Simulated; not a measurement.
```
CELL_PARAMETERS angstrom
      4.00823     0.00000     0.00000
     -2.00411     3.47123     0.00000
      0.00000     0.00000     6.47493
ATOMIC_POSITIONS crystal
  Ge 0.33333 0.66667 0.99894
  Ge 0.66667 0.33333 0.49894
  Ge 0.33333 0.66667 0.37606
  Ge 0.66667 0.33333 0.87606
```

All values below come from r2SCAN with spin-orbit coupling, rigid bands (plane waves, PAW). Condition of this run: uniaxial stress along c of 2.8 GPa (compression positive) (the target of the relaxation). Geometry: cell and atoms relaxed with PBEsol, then loaded as said.

Task: Is this a good metal at this level?

Result: No. No gap is resolved, and few carriers conduct, as in a semimetal or a zero-gap semiconductor. N(E_F) = 0.050 states/eV a cell at 300 K and the Drude plasma energy along the best axis is 0.58 eV, several times under that of a simple or noble metal.
